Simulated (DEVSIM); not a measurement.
System: Al/ZrO2/p-Si capacitor, at 300 K.

```csv
layer (left to right),material,thickness (nm),Na (cm⁻³)
1,ZrO2,3.30,-
2,Si,13000,2e15
```

Metal gate on the left, work function 4.1 eV. Fixed charge at the semiconductor interface 1.6e11 cm⁻² (in units of +e); no interface traps.

Constants are typed, rounded textbook-type inputs, not results; the design itself was drawn at random and stands for no fabricated device. Values at 300 K.

| parameter | ZrO2 | Si |
|---|---|---|
| gap (eV) | 5.7 | 1.124 |
| affinity (eV) | 2.6 | 4.05 |
| permittivity | 25 | 11.7 |
| Nc (cm⁻³) | - | 2.86e19 |
| Nv (cm⁻³) | - | 3.1e19 |

Simulated with DEVSIM: 1D Poisson equation in equilibrium, Boltzmann statistics, complete ionisation; no quantum confinement or tunnelling. Metal contacts follow the ideal Schottky-Mott rule: no Fermi-level pinning, no interface dipoles.

Task: Give the band bending (positive: bands bend down) and minority sheet density.

Result: 
| Vg (V) | ψs (V) | minority carriers (cm⁻²) |
|---|---|---|
| -1.1 | -0.224 | < 1e8 |
| -0.8 | 0.028 | < 1e8 |
| -0.5 | 0.326 | < 1e8 |
| -0.2 | 0.625 | 2.5e9 |
| 0.1 | 0.865 | 2.5e12 |
